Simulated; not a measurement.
The parent structure is InP in the zinc blende structure (space group F-43m, No. 216; a = 5.9594 Å). Axes: x, y, z lie along the cube axes.

Level of theory: PBE, no spin-orbit coupling.

It is then changed as follows: uniaxial strain ε_yy = +1.74 %, all other strain components held at zero; the atoms relax in the strained cell.

Predict the stress tensor and what it implies for the stiffness.

Stress of the strained cell less that of the base (GPa, compression positive):
```
  -0.74    0.00    0.00
   0.00   -1.48    0.00
   0.00    0.00   -0.74
```

Then −Δσ_ii/ε with ε = 0.0174 gives secant stiffness values (nonlinear terms included at this strain): C22 ≈ 85 GPa, C12 ≈ 43 GPa and C23 ≈ 43 GPa.

No phonon test of stability was made.
